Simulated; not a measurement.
System: Ti vacancy in TiB2 (P6/mmm) (neutral cell). The step: one Ti atom jumps into the vacancy from a nearby Ti site; the atom moves 3.00 Å along (-0.99, 0.00, 0.00) of the unit cell; the moving atom starts with neighbours 4 B at 2.36, 4 B at 2.38, 4 B at 2.39; 2 Ti at 3.01, 2 Ti at 3.04, Ti at 3.07 Å and ends with 4 B at 2.36, 4 B at 2.38, 4 B at 2.39; 2 Ti at 3.01, 2 Ti at 3.04, Ti at 3.07 Å. DFT values are from the program (plane-wave PAW, 420 eV unless said) in a cell of 81 host sites, spin-restricted, static, with no finite-size correction. Forms of the defect that were not tried may lie lower. For the PBE band: the saddle point's order was not checked, and it lies on a symmetry element of the cell, where a band can be held.

```
Level                                                                                   Forward barrier (eV)  Cost of the band or of the saddle's single point
--------------------------------------------------------------------------------------  --------------------  ------------------------------------------------
CHGNet universal potential (has no charge state), its own band                                          2.74                                                 -
PBE, a 2×2×2 k-point mesh shifted by half a step along c, band relaxed                                  5.80                    around 50 core-minutes (rough)
PBE, a 3×3×3 k-point mesh shifted by half a step along c, same geometries                               5.88                       very roughly 6 core-minutes
r2SCAN at 500 eV, a 2×2×2 k-point mesh shifted by half a step along c, same geometries                  5.92                     around 4 core-minutes (rough)
```

The program is a first-principles code.
